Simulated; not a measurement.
## Cd(GaSe2)2: stress against strain

Cd(GaSe2)2 (I-4, 27.004 Å³/atom and stress up to 0.01 GPa in the relaxed cell, c along z) under a strain ε along c (axis z), the other axes held. PBE in a plane-wave DFT program (PAW, default set), 420 eV, 8×8×8 Γ-centred mesh, Fermi-Dirac smearing 0.05 eV; ions are relaxed, or left where forces stay under 0.02 eV/Å, within the symmetry of each cell. Against the start cell, which lies near the measured one, the relaxed cell differs by 6.8 % in volume and 2.3 % in c; the values below rest on it. Stress is positive for a compressed cell.

Here s stands for strain and y for stress zz.

```csv
strain (%),stress zz (GPa)
-3.00,?
-1.50,0.73
-0.75,0.36
0.00,0.00
0.75,-0.36
1.50,-0.71
```

### Question
Fit y against s with a straight line, and predict the withheld value at s = -3.00.

### Answer
Means: s 0, y 0.004. About the means, the sum of products is -2.7000 and the sum of squares of s is 5.6250; the slope is their ratio. Least squares gives y = 0.004 - 0.4800·s. Residuals (row less fit): 0.006, -0.004, -0.004, -0.004, 0.006; standard error 0.006 (degrees of freedom: 3). The slope gives the elastic constant C33 = 48.0 ± 0.3 GPa (± standard error of the fit, which holds the terms cut off). At the withheld row, y = 0.004 - 0.4800 × (-3.00) = 1.444 GPa. The calculation gives 1.48 GPa, 0.036 GPa above the prediction (1.6 % of the range of y, the withheld value included). The row lies outside the fitted rows, so this is an extrapolation. From the scatter of the fitted rows alone, a prediction at this place has a standard error of 0.011 GPa, so the miss is 3.3 times that.

A polynomial of degree 2 through the 8 other runs of the series gives 1.48 there, so most of the miss is curvature that the fit leaves out. The start is a measured cell from the literature; how it stands against other phases or cation orders wasn't checked. Rows are the converged runs of the series near zero and its far end; series whose fitted rows scatter by over a few per cent of the range, as at a crossing or softening among them, aren't shown in this form, nor equations of state whose B0' disagrees with the runs' pressures. Most that stay on the fit to the last digits aren't either.
